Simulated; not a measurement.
# Pressure series in GaN

The parent structure is GaN in the wurtzite structure (space group P6_3mc, No. 186; a = 3.2184 Å, c = 5.2432 Å).

Cell and atoms are relaxed at each pressure.

Calculations: plane-wave PAW DFT at the PBE level (unnamed code 420 eV), without spin-orbit coupling.

Candidates:
(a) pressure −1 GPa
(b) pressure 2.1 GPa
(c) pressure 0.9 GPa
(d) pressure −2 GPa

Before the change:

The band gap is 1.71 eV.

### Question
Order them by band gap, highest first.

### Answer
(b) pressure 2.1 GPa (1.79 eV), (c) pressure 0.9 GPa (1.74 eV), (a) pressure −1 GPa (1.67 eV), (d) pressure −2 GPa (1.63 eV)

Load acts through the strain it causes; cell and atoms are relaxed under it. Whether these cells are dynamically stable was not tested. GaN turns to the denser rock-salt structure only at pressures far above those here.
